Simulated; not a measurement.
Results of HSE06 (plane waves, PAW) for BBi (model structure, started from the wurtzite type, P6₃mc, No. 186, 4 atoms in the cell).

Run with plane-wave cutoff 460 eV, 9×9×4 k mesh (along the axes of the cell as run), Fermi–Dirac smearing 0.05 eV, scalar-relativistic PAW data made under PBE.

Cell (relaxed with PBEsol):

```cif
data_B2Bi2
_chemical_formula_sum 'B2 Bi2'
_space_group_name_H-M_alt 'P63mc'
_space_group_IT_number 186
_space_group_name_Hall 'P 6c -2c'
_cell_length_a 3.84115
_cell_length_b 3.84115
_cell_length_c 6.33130
_cell_angle_alpha 90.000
_cell_angle_beta 90.000
_cell_angle_gamma 120.000
loop_
_atom_site_label
_atom_site_type_symbol
_atom_site_symmetry_multiplicity
_atom_site_Wyckoff_symbol
_atom_site_fract_x
_atom_site_fract_y
_atom_site_fract_z
_atom_site_occupancy
B1 B 2 b 0.33333 0.66667 0.49992 1
Bi1 Bi 2 b 0.33333 0.66667 0.12528 1
```

Question: Give the computed band gap.

Answer: 
band gap: 0.64 eV (on the SCF k mesh)

Note: PBE has no gap here, and a hybrid on a coarse mesh can open a false one; the relaxation could raise the start's symmetry but not lower it, so the cell can be a saddle point.

Spin–orbit coupling is not included; with these elements it can move the gap by several tenths of an eV or more.

Computed values are for the static lattice.

A model structure was made by putting elements into a prototype or built by hand; it is no filed structure, need not be a known phase, and can be a saddle point held by its symmetry.

The program is a first-principles code.
